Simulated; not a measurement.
# Ru, response to strain

Consider Ru in the hcp (Mg type) structure (space group P6_3/mmc, No. 194; a = 2.722 Å, c = 4.294 Å; relaxed with 0.1 eV smearing). Axes: x lies along a and z along c of the hexagonal cell.

Strains are applied to the cell and any free atomic positions relax.

All numbers come from PBE, spin-orbit coupling left out.

Notes on the quantities. energy relative to the base: free energy F.

```csv
uniaxial strain ε_xx (%),energy relative to the base (meV/atom)
0,0.0
0.5,0.6
1,?
1.5,5.2
2,9.1
2.5,14.0
3,19.8
```

### Question
Fit ΔE = Aε² + Bε³ (ε in %) to the rows shown and predict the withheld row.

### Answer
Least squares on the printed values gives A = 2.43 and B = -0.076 meV/atom (largest residual 0.0 meV/atom); this predicts 2.4 meV/atom, and the run gives 2.3 meV/atom, in agreement.

Whether these cells are dynamically stable was not tested. All final runs are without spin polarisation.
